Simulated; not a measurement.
```yaml
crystal:
  lattice:
    - [0.00987, 4.89832, 4.96734]
    - [0.10918, -5.02584, 5.09387]
    - [5.23545, -5.01417, 0.12517]
  atoms:
    - { symbol: Hf, position: [0.27076, 0.97006, 0.02809] }
    - { symbol: Hf, position: [0.77076, 0.47006, 0.02809] }
    - { symbol: Ta, position: [0.21568, 0.52457, 0.96914] }
    - { symbol: Ta, position: [0.71568, 0.02457, 0.96914] }
    - { symbol: Hf, position: [0.74052, 0.99972, 0.47317] }
    - { symbol: Hf, position: [0.24052, 0.49972, 0.47317] }
    - { symbol: Ta, position: [0.74864, 0.49578, 0.53168] }
    - { symbol: Ta, position: [0.24864, 0.99578, 0.53168] }
    - { symbol: O, position: [0.39631, 0.95645, 0.37566] }
    - { symbol: O, position: [0.89631, 0.45645, 0.37566] }
    - { symbol: O, position: [0.22608, 0.66758, 0.62969] }
    - { symbol: O, position: [0.72608, 0.16758, 0.62969] }
    - { symbol: O, position: [0.52723, 0.34531, 0.12997] }
    - { symbol: O, position: [0.02723, 0.84531, 0.12997] }
    - { symbol: O, position: [0.09539, 0.31064, 0.85062] }
    - { symbol: O, position: [0.59539, 0.81064, 0.85062] }
    - { symbol: O, position: [0.84203, 0.64352, 0.72879] }
    - { symbol: O, position: [0.34203, 0.14352, 0.72879] }
    - { symbol: O, position: [0.90409, 0.08950, 0.27340] }
    - { symbol: O, position: [0.40409, 0.58950, 0.27340] }
    - { symbol: N, position: [0.11919, 0.86874, 0.77541] }
    - { symbol: N, position: [0.61919, 0.36874, 0.77541] }
    - { symbol: N, position: [0.64010, 0.85414, 0.23438] }
    - { symbol: N, position: [0.14010, 0.35414, 0.23438] }
```

The numbers are results of r2SCAN (plane waves to 500 eV, PAW), not measurements. Spin–orbit coupling is left out; the runs are not spin-polarised. Its k-point mesh 4×4×4, Fermi–Dirac width 0.01 eV.

Task: Give the composition and order of this alloy cell, and its volume, bond lengths and gap.

Result: A 24-atom cell of (Hf,Ta)O(O,N) started in the polar orthorhombic (Pca2_1) structure, site fractions Hf 0.500, Ta 0.500, O 0.500, N 0.500, short-range order -0.50 among the nearest mixed sites of the first mixed sublattice (0 is random, a negative value favours unlike neighbours), space group P1 at the end.
* **volume per atom**: 10.78 Å³
* **Hf–O bonds (within 1.22 times the sum of covalent radii)**: 2.150 Å on average, from 2.058 to 2.236 (20)
* **O–Ta bonds (within 1.22 times the sum of covalent radii)**: 2.094 Å on average, from 1.933 to 2.265 (20)
* **Hf–N bonds (within 1.22 times the sum of covalent radii)**: 2.205 Å on average, from 2.132 to 2.299 (8)
* **N–Ta bonds (within 1.22 times the sum of covalent radii)**: 2.080 Å on average, from 2.008 to 2.158 (8)
* **r2SCAN gap over the mesh and listed points off it**: 3.07 eV
